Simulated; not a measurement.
Consider the energy of configuration A over configuration B. The value is E(A) − E(B).

Cell A: a supercell of 64 sites of BP (zinc blende, F-43m) with Be off the lattice sites (4 B at 1.99 Å and 6 P at 2.33 Å); spin state with PBE: run without spin, k-point mesh 3×3×3.
```
CELL_PARAMETERS angstrom
      9.09634     0.00000     0.00000
      0.00000     9.09634     0.00000
      0.00000     0.00000     9.09634
ATOMIC_POSITIONS crystal
  B  0.00162 0.00129 0.00140
  B  0.00000 0.25010 0.24980
  B  0.25045 0.99965 0.24976
  B  0.25047 0.25013 0.00027
  P  0.12655 0.12621 0.37365
  P  0.12543 0.37486 0.12500
  P  0.37523 0.12508 0.12500
  P  0.37522 0.37486 0.37479
  B  0.00131 0.00095 0.49892
  B  0.00163 0.25126 0.75144
  B  0.25159 0.00129 0.75142
  B  0.25044 0.25009 0.50022
  P  0.12573 0.12539 0.87554
  P  0.12586 0.37486 0.62501
  P  0.37523 0.12551 0.62501
  P  0.37522 0.37487 0.87522
  B  0.00002 0.49964 0.00024
  B  0.00164 0.74845 0.24862
  B  0.25047 0.49961 0.24974
  B  0.25042 0.75007 0.00021
  P  0.12574 0.62434 0.37449
  P  0.12585 0.87487 0.12500
  P  0.37520 0.62465 0.12499
  P  0.37522 0.87487 0.37437
  B  0.00164 0.49849 0.49860
  B  0.00128 0.74879 0.75109
  B  0.25045 0.49963 0.74979
  B  0.25159 0.74845 0.49858
  P  0.12654 0.62351 0.87633
  P  0.13169 0.87488 0.62501
  P  0.37521 0.62423 0.62500
  P  0.37520 0.87486 0.87565
  B  0.49998 0.99965 0.00023
  B  0.49997 0.25012 0.24975
  B  0.74879 0.00127 0.24863
  B  0.75042 0.25010 0.00025
  P  0.62469 0.12540 0.37450
  P  0.62500 0.37487 0.12501
  P  0.87522 0.12551 0.12503
  P  0.87522 0.37488 0.37439
  B  0.49883 0.00129 0.49860
  B  0.49998 0.25011 0.74980
  B  0.74913 0.00097 0.75111
  B  0.74879 0.25126 0.49861
  P  0.62385 0.12622 0.87635
  P  0.62457 0.37489 0.62501
  P  0.87521 0.13136 0.62502
  P  0.87522 0.37487 0.87566
  B  0.49996 0.49961 0.00027
  B  0.49996 0.75008 0.24976
  B  0.75044 0.49964 0.24978
  B  0.74880 0.74846 0.00139
  P  0.62386 0.62353 0.37364
  P  0.62456 0.87486 0.12500
  P  0.87522 0.62423 0.12500
  P  0.87522 0.87486 0.36852
  B  0.49999 0.49965 0.50021
  B  0.49882 0.74845 0.75142
  B  0.74879 0.49849 0.75143
  B  0.74912 0.74877 0.49892
  P  0.62468 0.62435 0.87554
  P  0.61872 0.87487 0.62502
  P  0.87522 0.61838 0.62501
  P  0.87520 0.87488 0.88150
  Be 0.87518 0.87489 0.62495
```

Cell B: a supercell of 64 sites of BP (zinc blende, F-43m) with Be off the lattice sites (4 P at 2.08 Å and 6 B at 2.28 Å); spin state with PBE: run without spin, k-point mesh 3×3×3.
```
CELL_PARAMETERS angstrom
      9.09634     0.00000     0.00000
      0.00000     9.09634     0.00000
      0.00000     0.00000     9.09634
ATOMIC_POSITIONS crystal
  B  0.00022 0.00030 0.00001
  B  0.00022 0.24986 0.24958
  B  0.24492 0.00516 0.24472
  B  0.24978 0.24987 0.00001
  P  0.12390 0.12618 0.37524
  P  0.12520 0.37486 0.12500
  P  0.37544 0.12618 0.12369
  P  0.37454 0.37467 0.37434
  B  0.00021 0.99967 0.50001
  B  0.00021 0.24987 0.75044
  B  0.25005 0.00003 0.75016
  B  0.25042 0.24987 0.50001
  P  0.12520 0.12488 0.87502
  P  0.12389 0.37355 0.62478
  P  0.37455 0.12507 0.62567
  P  0.37545 0.37355 0.87633
  B  0.00021 0.49944 0.00001
  B  0.00020 0.74986 0.25021
  B  0.25005 0.49971 0.24984
  B  0.25042 0.74987 0.00001
  P  0.12501 0.62420 0.37434
  P  0.12390 0.87463 0.12370
  P  0.37455 0.62421 0.12480
  P  0.36851 0.88157 0.36829
  B  0.00021 0.50008 0.50001
  B  0.00021 0.74987 0.74979
  B  0.24490 0.49456 0.75533
  B  0.24902 0.74987 0.50000
  P  0.12389 0.62510 0.87633
  P  0.12501 0.87553 0.62567
  P  0.36843 0.61812 0.63174
  P  0.37454 0.87554 0.87520
  B  0.50021 0.99966 0.00000
  B  0.50021 0.24987 0.25021
  B  0.75037 0.00003 0.24984
  B  0.75065 0.24987 0.00001
  P  0.62587 0.12507 0.37434
  P  0.62498 0.37355 0.12369
  P  0.87522 0.12488 0.12500
  P  0.87653 0.37355 0.37524
  B  0.50021 0.00106 0.50001
  B  0.50021 0.24987 0.74979
  B  0.75553 0.00519 0.75532
  B  0.75000 0.24988 0.50000
  P  0.62498 0.12619 0.87633
  P  0.62587 0.37468 0.62566
  P  0.87653 0.12619 0.62477
  P  0.87522 0.37486 0.87501
  B  0.50021 0.50008 0.00000
  B  0.50022 0.74987 0.24881
  B  0.75552 0.49456 0.24470
  B  0.75000 0.74987 0.00000
  P  0.63194 0.61815 0.36825
  P  0.62588 0.87554 0.12480
  P  0.87652 0.62510 0.12368
  P  0.87541 0.87554 0.37434
  B  0.50020 0.49869 0.50000
  B  0.50020 0.74987 0.75118
  B  0.75037 0.49971 0.75016
  B  0.75139 0.74988 0.50000
  P  0.62587 0.62421 0.87519
  P  0.63196 0.88165 0.63176
  P  0.87540 0.62421 0.62566
  P  0.87654 0.87463 0.87633
  Be 0.50028 0.74982 0.50015
```

Computed with an electronic-structure code (plane waves, PAW), the program's default PAW set, cutoff 420 eV. The structures are at rest with PBE, within the held lattices; other levels are single points on them. HSE06 runs on coarser k-point meshes, mended by the PBE difference between the two meshes. Some cells are metallic or hold partly filled levels, where a hybrid on a coarse mesh is less sure. Neutral cells; Fermi-Dirac smearing of at most 0.05 eV in the solids, energies taken to zero width. The lattices are those relaxed with PBE, so at other levels the solids can be strained, which adds to the spread. Larger cells are relaxed from a start prepared with the learned potential CHGNet, on a coarser mesh till forces fall under 0.03 eV/Å, which some starts already meet. A dispersion term (D3(BJ), or D4 for r2SCAN) was computed beside these levels and is taken off wherever the name lacks it. Nuclei at rest; no vibrational terms. The structures are the rest points that the relaxations reached, not proven lowest. Values are for these cell sizes. Cell A has symmetry P-43m within 0.02 Å and got no random move, so less symmetric positions, which may lie lower, weren't tried. Cell B has symmetry P-43m within 0.02 Å and got no random move, so less symmetric positions, which may lie lower, weren't tried.

Estimate the value that PBE returns for this input.

-0.97 eV for A less B, so A lies lower.

How does the value move with the functional?


```
Method  value (eV)  less PBE
------  ----------  --------
HSE06        -1.01     -0.04
```

The levels shown span only 0.04 eV, too little to tell them apart.

The program is a quantum-chemistry and plane-wave code.
